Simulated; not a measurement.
## SiC, response to strain

Start from SiC in the zinc blende structure (space group F-43m, No. 216; a = 4.380 Å). Axes: x, y, z lie along the cube axes.

Strains are applied to the cell and any free atomic positions relax.

Method: PBE, without spin-orbit coupling.

Notes on the quantities. energy relative to the base: free energy F; pressure: mean of the normal stresses, compression positive.

```
variant                         energy relative to the base    gap character   pressure
------------------------------  ---------------------------  ---------------  ---------
base                                             0 meV/atom                –   0.00 GPa
uniaxial strain ε_zz = −3.00 %                 +11 meV/atom  indirect, Γ → M   6.80 GPa
uniaxial strain ε_zz = −2.00 %                +5.1 meV/atom  indirect, Γ → M   4.43 GPa
uniaxial strain ε_zz = −1.50 %                +2.8 meV/atom  indirect, Γ → M   3.29 GPa
uniaxial strain ε_zz = −1.00 %                +1.3 meV/atom  indirect, Γ → M   2.17 GPa
uniaxial strain ε_zz = −0.50 %                +0.3 meV/atom  indirect, Γ → M   1.07 GPa
uniaxial strain ε_zz = +0.50 %                +0.3 meV/atom  indirect, Γ → X  -1.06 GPa
uniaxial strain ε_zz = +1.00 %                +1.3 meV/atom  indirect, Γ → X  -2.09 GPa
uniaxial strain ε_zz = +2.50 %                          [?]  indirect, Γ → X        [?]
uniaxial strain ε_zz = +3.00 %                 +11 meV/atom  indirect, Γ → X  -5.98 GPa
```

Question: What belongs in the blanks?

Answer: 
- uniaxial strain ε_zz = +2.50 %, energy relative to the base: +7.8 meV/atom
- uniaxial strain ε_zz = +2.50 %, pressure: -5.04 GPa

No phonon test of stability was made. Labels are those of the standard path for the cell's own space group.
